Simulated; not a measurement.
A periodic model of molten hafnia (Hf18O35): The frame is taken from the liquid, at a set temperature of 3300 K (mean kinetic temperature of the stretch 3303 K), run with the CHGNet potential and a short-range wall. O atoms were pushed apart under 1.9 Å during the dynamics, to hinder bonds among them. The volume is set by the preparation, not predicted. It is a model cell: composition and starting density were chosen by hand, and all elements were melted together. Formal charges leave 2 electrons over. The stretch lasted under a few ps.

```
CELL_PARAMETERS angstrom
      8.81895     0.00000     0.00000
      0.00000     8.81895     0.00000
      0.00000     0.00000     8.81895
ATOMIC_POSITIONS crystal
  Hf 0.30168 0.30436 0.68073
  Hf 0.03168 0.33772 0.34275
  Hf 0.71668 0.22782 0.55386
  Hf 0.96177 0.78071 0.95074
  Hf 0.58213 0.22161 0.24930
  Hf 0.61672 0.61431 0.65422
  Hf 0.84563 0.29415 0.94041
  Hf 0.18329 0.46821 0.03716
  Hf 0.31737 0.62615 0.33973
  Hf 0.29302 0.99557 0.41940
  Hf 0.52905 0.47353 0.96450
  Hf 0.78325 0.59790 0.29911
  Hf 0.93414 0.97965 0.22274
  Hf 0.96896 0.69162 0.56834
  Hf 0.47603 0.83878 0.10860
  Hf 0.65873 0.93970 0.84527
  Hf 0.25220 0.11889 0.03969
  Hf 0.24954 0.76003 0.78973
  O  0.78640 0.44793 0.62313
  O  0.47967 0.57938 0.48845
  O  0.50971 0.81754 0.77366
  O  0.11057 0.30239 0.84876
  O  0.27441 0.86772 0.18380
  O  0.82921 0.82222 0.73526
  O  0.98990 0.40211 0.08783
  O  0.22384 0.14766 0.54201
  O  0.25212 0.67234 0.55330
  O  0.09011 0.95234 0.92523
  O  0.93950 0.21815 0.49942
  O  0.35965 0.30215 0.09111
  O  0.11945 0.13967 0.22227
  O  0.40649 0.11143 0.25128
  O  0.49952 0.26626 0.52782
  O  0.37968 0.51699 0.77385
  O  0.49688 0.28499 0.81732
  O  0.56019 0.58528 0.27272
  O  0.46730 0.85569 0.38067
  O  0.46358 0.02149 0.98781
  O  0.73856 0.13674 0.73827
  O  0.67477 0.24298 0.04681
  O  0.39422 0.64198 0.01224
  O  0.74532 0.72681 0.51166
  O  0.77341 0.09185 0.32048
  O  0.73643 0.53362 0.95363
  O  0.04922 0.64149 0.75416
  O  0.93409 0.75723 0.16124
  O  0.81045 0.39881 0.29793
  O  0.99524 0.55472 0.41202
  O  0.19327 0.47030 0.25460
  O  0.69714 0.86501 0.07372
  O  0.87346 0.10976 0.04266
  O  0.03833 0.86320 0.40262
  O  0.15568 0.67263 0.00269
```

Level of theory: PBE, scalar-relativistic without spin-orbit coupling (plane waves to 420 eV, PAW). Sampling: the zone centre alone; Fermi-Dirac width 0.1 eV; no spin polarisation.

### Question
What static pressure (without the ions' kinetic part) does the frame have on this sampling and cutoff?

### Answer
11.79 GPa

### Question
Which atoms bear the largest forces, and how large is the r.m.s. force component?

### Answer
Hf9 (6.71 eV/Å along [0.58, 0.57, 0.58]), O40 (6.47 eV/Å along [-0.87, 0.28, 0.39]), Hf12 (6.44 eV/Å along [-0.24, 0.96, -0.16]), Hf10 (6.22 eV/Å along [-0.13, -0.74, -0.66]), O47 (6.16 eV/Å along [-0.30, -0.95, -0.01]), Hf16 (5.73 eV/Å along [0.62, 0.75, 0.21]), Hf14 (5.38 eV/Å along [-0.11, 0.92, -0.38]), Hf7 (5.38 eV/Å along [0.65, 0.30, -0.70]). The r.m.s. component is 2.22 eV/Å.
